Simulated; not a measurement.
Consider the following.

```yaml
crystal:
  lattice:
    - [3.06536, 0.00000, 0.00000]
    - [0.00000, 3.06536, 0.00000]
    - [1.53268, -1.53268, 2.18601]
  atoms:
    - { symbol: Si, position: [0.00000, 0.00000, 0.00000] }
    - { symbol: C, position: [0.75000, 0.75000, 0.50000] }
```

No spin polarisation.

Method: DFT with PBEsol, PAW potentials and a 420 eV plane-wave cutoff, no SOC. k-mesh 13×13×13 (Γ-centred); smearing 0.05 eV (Fermi–Dirac).

Question: Estimate the valence-band top at Γ (three highest levels, from the VBM).

Answer: 0.00, 0.00, -0.06 eV.

Question: What is the computed smallest direct gap?

Answer: 4.45 eV.

Question: What is the computed gap character?

Answer: Indirect, Γ → X.

Question: Estimate the electron mass.

Answer: 0.66 mₑ along k, 0.22 mₑ across (at X).

The cells carry an imposed strain or load. Masses are band curvatures over ±0.01 Å⁻¹ around the edge. Along k means along the line from Γ to the band edge. No phonon test of stability was made. The cell was made from SiC in the zinc blende structure (space group F-43m, No. 216) by this change: biaxial strain −0.50 %, plane normal [001], relaxed out of plane.
